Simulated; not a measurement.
Step 5 of the relaxation of Si interstitial started as a split pair with Si in silicon, charge 0: positions (Å) and forces (eV/Å). All values below come from PBE, PAW (plane waves to 420 eV). 2×2×2 shifted k-points, no spin polarisation. The relaxation began from host sites, with small random moves. Other starts of this defect can end lower.

```
65
Lattice="10.9400 0.0000 0.0000 0.0000 10.9400 0.0000 0.0000 0.0000 10.9400" Properties=species:S:1:pos:R:3:forces:R:3 pbc="T T T"
Si    -0.0128     2.7489     2.7701    0.0007   -0.0032    0.0052
Si     1.4387     1.4349     1.4784    0.0882    0.1080   -0.0140
Si     1.3742     4.1058     4.1146    0.0156   -0.0026   -0.0056
Si     2.7494    -0.0169     2.7701    0.0283   -0.0056    0.0181
Si     2.7906     2.7870     0.0689    0.0152    0.0094    0.0857
Si     4.1092     1.3692     4.1175   -0.0065    0.0033   -0.0134
Si     4.1482     4.1455     1.4011   -0.0173   -0.0116    0.0121
Si     0.0042    -0.0014     5.4925   -0.0113   -0.0015   -0.0610
Si     0.0330     2.7607     8.2092    0.0353    0.0471    0.0029
Si     1.3745     1.3707     6.8482   -0.0038   -0.0190   -0.0426
Si     1.3930     4.1020     9.6101    0.0029    0.0262   -0.0203
Si     2.7536     0.0275     8.2217    0.0619    0.0508   -0.0262
Si     2.7408     2.7377     5.4790   -0.0050   -0.0121    0.0281
Si     4.1070     1.3897     9.6112    0.0212   -0.0123   -0.0158
Si     4.1070     4.1000     6.8591    0.0117    0.0115    0.0197
Si     0.0031     5.4701     0.0046   -0.0043   -0.0070    0.0047
Si     0.0194     8.1871     2.7708   -0.0182    0.0258   -0.0066
Si     1.3631     6.8274     1.3856    0.0240   -0.0279    0.0463
Si     1.3656     9.5736     4.1245    0.0634   -0.0557    0.0734
Si     2.7452     5.4820     2.7595    0.0101   -0.0219   -0.0130
Si     2.7493     8.1932     0.0515    0.0001   -0.0047   -0.0103
Si     4.1010     6.8438     4.1345   -0.0187    0.0186    0.0048
Si     4.1142     9.5802     1.3864    0.0298   -0.0156    0.0475
Si     0.0032     5.4686     5.4646   -0.0042    0.0021    0.0242
Si    -0.0231     8.1776     8.2086   -0.0384   -0.0629    0.0051
Si     1.3707     6.8141     6.8378   -0.0022    0.0290    0.0205
Si     1.4385     9.4916     9.5181    0.1101   -0.0368   -0.0311
Si     2.7369     5.4688     8.2217   -0.0151   -0.0020   -0.0193
Si     2.7344     8.2073     5.4939    0.0121   -0.0013    0.0166
Si     4.0987     6.8425     9.5831    0.0269   -0.0314    0.0009
Si     4.1195     9.5756     6.8431   -0.0284    0.0034    0.0264
Si     5.4754    -0.0017     0.0055   -0.0095    0.0001    0.0021
Si     5.4821     2.7410     2.7598   -0.0104    0.0087   -0.0057
Si     6.8305     1.3609     1.3875   -0.0204   -0.0077    0.0459
Si     6.8471     4.0923     4.1364    0.0180   -0.0120    0.0037
Si     8.1951     0.0157     2.7701   -0.0321    0.0173    0.0280
Si     8.1947     2.7462     0.0532    0.0146    0.0190   -0.0358
Si     9.5801     1.3627     4.1250   -0.0502    0.0569    0.0720
Si     9.5835     4.1113     1.3862   -0.0237    0.0275    0.0452
Si     5.4725    -0.0004     5.4718    0.0005    0.0048    0.0151
Si     5.4768     2.7308     8.2226   -0.0084   -0.0163   -0.0274
Si     6.8265     1.3610     6.8456    0.0262   -0.0074    0.0243
Si     6.8464     4.0981     9.5823   -0.0261    0.0155    0.0110
Si     8.1931    -0.0323     8.2237   -0.0685   -0.0439   -0.0452
Si     8.2131     2.7280     5.4964   -0.0144    0.0065    0.0155
Si     9.5036     1.4497     9.5135   -0.0824    0.0340    0.0089
Si     9.5774     4.1222     6.8393   -0.0018   -0.0209    0.0113
Si     5.4734     5.4707     0.0062   -0.0022   -0.0025   -0.0291
Si     5.4636     8.1990     2.7594    0.0074   -0.0064   -0.0061
Si     6.7984     6.7931     1.4034    0.0260    0.0244    0.0012
Si     6.8362     9.5706     4.1187    0.0078   -0.0158   -0.0172
Si     8.2013     5.4563     2.7614   -0.0091    0.0154   -0.0157
Si     8.1573     8.1523     0.0703   -0.0140   -0.0265    0.0867
Si     9.5716     6.8331     4.1161   -0.0135   -0.0075   -0.0028
Si     9.5071     9.5059     1.4809   -0.0648   -0.1242   -0.0498
Si     5.4739     5.4689     5.4914   -0.0013   -0.0027    0.0057
Si     5.4681     8.2058     8.2205    0.0127    0.0244   -0.0215
Si     6.8401     6.8382     6.8590   -0.0143   -0.0166    0.0137
Si     6.8399     9.5441     9.6094   -0.0272    0.0241    0.0003
Si     8.2097     5.4690     8.2205    0.0228    0.0046   -0.0128
Si     8.2056     8.2015     5.4804    0.0091    0.0238    0.0273
Si     9.5537     6.8372     9.6084   -0.0021   -0.0210   -0.0126
Si     9.5740     9.5671     6.8509    0.0017    0.0216   -0.0658
Si    -0.8456    -0.8576    -0.6971   -0.1666   -0.0578   -0.0980
Si     0.8537     0.8602    -0.6969    0.1327    0.0601   -0.1363
```

The cell's energy here lies 0.019 eV above the relaxed end, reached after 10 steps.
